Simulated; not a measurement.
**Worked example: self-consistent single point of the (001) slab of WSi2 (cut from a parent of space group no. 139; 6 atoms in the cell) in the unnamed code**

Method of the run: PBE (plane waves, PAW; the unnamed code).

Input:

Unnamed-code input:
```yaml
crystal:
  lattice:
    - [3.200370, 0.000000, 0.000000]
    - [0.000000, 3.200370, 0.000000]
    - [0.000000, 0.000000, 20.479417]
  atoms:
    - { symbol: Si, position: [0.500000, 0.500000, 0.658193] }
    - { symbol: Si, position: [0.000000, 0.000000, 0.341807] }
    - { symbol: W, position: [0.000000, 0.000000, 0.595295] }
    - { symbol: Si, position: [0.000000, 0.000000, 0.467597] }
    - { symbol: Si, position: [0.500000, 0.500000, 0.532398] }
    - { symbol: W, position: [0.500000, 0.500000, 0.404699] }
basis:
  ecutwfc: 30.9 Ry
kpoints:
  mp_grid: { grid: [9, 9, 1] }
hamiltonian:
  xc: pbe
  pseudopotentials: { kind: paw }
scf:
  occupations: { method: gaussian, width: 0.0073 Ry }
output:
  forces: true
  eigenvalues: true
  stress: true
```

Output (repeated stretches shortened):

```
WARN the atoms were moved onto the symmetric positions of the space group found under crystal.symmetry.tolerance 1.0e-5 (fractional …
Pseudopotentials: kind: paw
Pseudopotential: Si, paw, valence charge 4
Pseudopotential: W, paw, valence charge 14
Crystal: 6 atoms, lattice volume = 209.758 Å³
Basis set: ecut = 420.4159175005146 eV, 4125 PW (Γ), exchange–correlation on 48×48×288 points (8 copies of the dense FFT grid, shifted against one another)
Bands: 28, of which v1, the nominal top of the filled ones, is band 22 counted from 1 (21 counted from 0)
Symmetry: 16 space group operations
Space group: P4/nmm (ITA 129), of the structure as read, at distance tolerance 5.9e-5 Å
k-points: 15 of 81
Initial density: superposition of atomic densities (neutral atoms: chi_scale 0, normalization atom), corrected by the library's trained network
Initial wavefunctions: pseudopotential atomic-orbital guess
Eigensolver: davidson
Functional: x = pbe(κ = 0.804, μ = 0.2195149727645171), c = pbe(β = 0.06672455060314922)
SCF iter   1: F=—  HF=-23311.767317 eV  |F-HF|=—  |Δ(HF+E_count)|=         —  Δρ=3.81e-3  dr2=2.74e-1  ethr=1.77e-3  ⟨swp⟩=10.3  Hψ=2644  notcnv=0
all-band conjugate gradients solve this SCF's bands
preconditioner: auto → LDOS
SCF iter   2: F=—  HF=-23311.749432 eV  |F-HF|=—  |Δ(HF+E_count)|=   1.79e-2  Δρ=1.53e-3  dr2=1.29e-2  ethr=6.23e-4  ⟨swp⟩=2.1  Hψ=638  notcnv=0  defer=12
SCF iter   3: F=—  HF=-23311.749106 eV  |F-HF|=—  |Δ(HF+E_count)|=   3.26e-4  Δρ=7.24e-4  dr2=3.34e-3  ethr=2.93e-5  ⟨swp⟩=3.3  Hψ=837  notcnv=0  defer=12
SCF iter   4: F=—  HF=-23311.748653 eV  |F-HF|=—  |Δ(HF+E_count)|=   4.52e-4  Δρ=1.82e-4  dr2=2.96e-4  ethr=7.59e-6  ⟨swp⟩=2.3  Hψ=615  notcnv=0  defer=12
SCF iter   5: F=—  HF=-23311.748659 eV  |F-HF|=—  |Δ(HF+E_count)|=   6.29e-6  Δρ=8.31e-5  dr2=2.34e-5  ethr=6.72e-7  ⟨swp⟩=2.3  Hψ=660  notcnv=0  defer=12
SCF iter   6: F=—  HF=-23311.748807 eV  |F-HF|=—  |Δ(HF+E_count)|=   1.48e-4  Δρ=1.84e-5  dr2=1.83e-6  ethr=5.31e-8  ⟨swp⟩=2.0  Hψ=610  notcnv=0  defer=8
SCF iter   7: F=-23311.748807 eV  HF=-23311.748807 eV  |F-HF|=9.94e-9  |Δ(HF+E_count)|=   1.73e-7  Δρ=4.82e-6  dr2=8.54e-8  ethr=2.27e-10  ⟨swp⟩=13.1  Hψ=2737  notcnv=0
SCF 1 converged in 7 iterations: F = -23311.748807 eV  dr2 = 8.54e-8
SCF converged after 7 iterations
Free energy (F): -23311.748807 eV
Harris-Foulkes:  -23311.748807 eV  (|F-HF|=9.94e-9)
Internal energy: -23311.727273 eV  (E = F + TS)
E sigma→0 (E₀):  -23311.738040 eV
Entropy (-TS):   -0.021534 eV (-3.589 meV/atom)
Fermi energy:    3.615486 eV
--- Per-component energies (eV) ---
  E_band       = -718.337595
  E_kinetic    = 1072.810863
  E_local      = -25469.281069  (includes V_loc(G=0)·N_el)
  E_nonlocal   = 104.621317
  E_hartree    = 12251.948754
  E_xc         = -758.590434
  E_vxc        = -669.830053  (∫ρ·V_xc dr)
  E_paw        = -19176.081861  (= ΣΔE_a)
  E_vpaw       = -260.535138  (= ΣTr[D̂ρ^β])
  E_aug_tail   = -0.000118  (compensation charges beyond the density's cutoff)
  E_ewald      = 8662.845275
  E_smearing   = -0.021534  (= −TS)
  E_closure    = -0.000000  (closes the sum)
  Σ components = -23311.748807   (vs F -23311.748807, Δ=0.00e0)
--- Forces (eV/Å), atoms counted from 1 ---
  atom   1  Si     0.00000000     0.00000000     0.12259507
  atom   2  Si     0.00000000     0.00000000    -0.12259507
  atom   3  W      0.00000000     0.00000000    -0.25585739
  atom   4  Si     0.00000000     0.00000000     0.23345394
  atom   5  Si     0.00000000     0.00000000    -0.23345394
  atom   6  W      0.00000000     0.00000000     0.25585739
  max |Σ_I F_I| component: 5.55e-17 eV/Å
--- Stress (GPa, compression-positive) ---
        0.600636       0.000000       0.000000
        0.000000       0.600636       0.000000
        0.000000       0.000000      -0.392786
  P = ⅓ Tr σ = 0.2695 GPa (2.695 kbar)
  The stress holds the Pulay correction. Without it, at fixed plane waves, as pw.x and ABINIT print it: P = 0.2520 GPa
--- Band table (eV; the first three rows and the last of 15) ---
  k-point 0: bands = ["-70.0217", "-70.0216", "-34.3276", "-34.3186", "-34.2809", "-34.2809", "-34.2803", "-34.2803", "-9.6674", "-7.7242", "-5.8838", "-2.8381", "-1.5843", "0.1116", "0.3809", "1.5126", "1.5126", "1.6279", "3.0274", "3.0274", [...]
  k-point 1: bands = ["-70.0208", "-70.0207", "-34.3243", "-34.3159", "-34.3077", "-34.3071", "-34.2784", "-34.2778", "-9.4717", "-7.5041", "-5.7476", "-2.8142", "-1.4337", "-0.1776", "0.3741", "1.0944", "1.5216", "1.6051", "2.6825", "3.0819", [...]
  k-point 2: bands = ["-70.0184", "-70.0183", "-34.3751", "-34.3747", "-34.3158", "-34.3090", "-34.2719", "-34.2715", "-8.9011", "-6.8735", "-5.3597", "-2.9440", "-1.2700", "-1.0161", "0.0195", "0.7379", "1.4410", "1.7455", "2.0705", "2.4804", [...]
  k-point 14: bands = ["-70.0063", "-70.0063", "-34.4694", "-34.4687", "-34.4682", "-34.4675", "-34.2757", "-34.2754", "-5.6289", "-5.4836", "-3.3483", "-2.7324", "-1.8678", "-0.8908", "-0.3298", "-0.2535", "-0.2040", "0.1245", "1.1534", "1.5809", [...]
```

The run converged in 7 iterations.

The starting cell has typed, rounded lattice constants, without a prior relaxation at this level. The slab is cut from that crystal, and its faces are unrelaxed. Its lattice was rescaled by up to half a per cent. Spin-orbit coupling is off. Spin polarisation is off.
